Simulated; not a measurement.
Consider the following.

End structure of the (100) surface of rock-salt PbS in its 1x1 cell (cut with top plane Pb + S, bottom plane Pb + S), outermost plane spacing 3.00 Å in the ideal cut:

```
CELL_PARAMETERS angstrom
      4.24864     0.00000     0.00000
      0.00000     4.24864     0.00000
      0.00000     0.00000    28.50000
ATOMIC_POSITIONS crystal
  Pb 0.50000 0.50000 0.29299
  S  0.00000 0.00000 0.29277
  Pb 0.00000 0.00000 0.39213
  S  0.50000 0.50000 0.39176
  Pb 0.50000 0.50000 0.50000
  S  0.00000 0.00000 0.50000
  Pb 0.00000 0.00000 0.60787
  S  0.50000 0.50000 0.60824
  Pb 0.50000 0.50000 0.70701
  S  0.00000 0.00000 0.70724
```

Slab: 10 atoms, Pb5S5, 12.0 Å thick at the start; k 6x6x1, smearing 0.025 eV, dipole-corrected; all atoms relaxed; start symmetry kept, larger cells not searched; no spin, no spin-orbit, no U.

### Question
Give the surface energy (mean of both faces) at the level the program with PBE.

### Answer
0.19 J/m^2

### Question
What highest filled level below the top vacuum level does PBE give?

### Answer
4.40 eV

### Question
Predict the electron affinity (the ionisation potential less the bulk band gap) from PBE.

### Answer
3.74 eV

### Question
Predict the ionisation potential (bulk valence edge below the top vacuum level) from PBE.

### Answer
4.24 eV
